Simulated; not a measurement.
Base system: GaN in the zinc blende structure (space group F-43m, No. 216; a = 4.549 Å). Axes: x, y, z lie along the cube axes.

All numbers come from an electronic-structure code, PBE, PAW, cutoff 420 eV, no SOC.

Strains are applied to the cell and any free atomic positions relax; under biaxial strain the out-of-plane vector relaxes too.

One change was made to it. Results:

The energy goes up by 1.9 meV/atom; the band gap goes up by 0.03 eV to 1.57 eV; the valence-band top at Γ (three highest levels, from the VBM) changes from 0.00, 0.00, 0.00 eV to 0.00, 0.00, -0.10 eV.

### Question
What was done to the base?
A) biaxial strain −2.00 %, plane normal [001], relaxed out of plane
B) biaxial strain −1.50 %, plane normal [001], relaxed out of plane
C) biaxial strain −1.00 %, plane normal [001], relaxed out of plane
D) biaxial strain +0.50 %, plane normal [001], relaxed out of plane

### Answer
C, biaxial strain −1.00 %, plane normal [001], relaxed out of plane. For comparison, the energy relative to the base in the other runs: biaxial strain −2.00 %, plane normal [001], relaxed out of plane gives +7.7 meV/atom; biaxial strain +0.50 %, plane normal [001], relaxed out of plane gives +0.5 meV/atom; biaxial strain −1.50 %, plane normal [001], relaxed out of plane gives +4.3 meV/atom.

Whether these cells are dynamically stable was not tested. This is not the structure that GaN has at room temperature and ambient pressure.
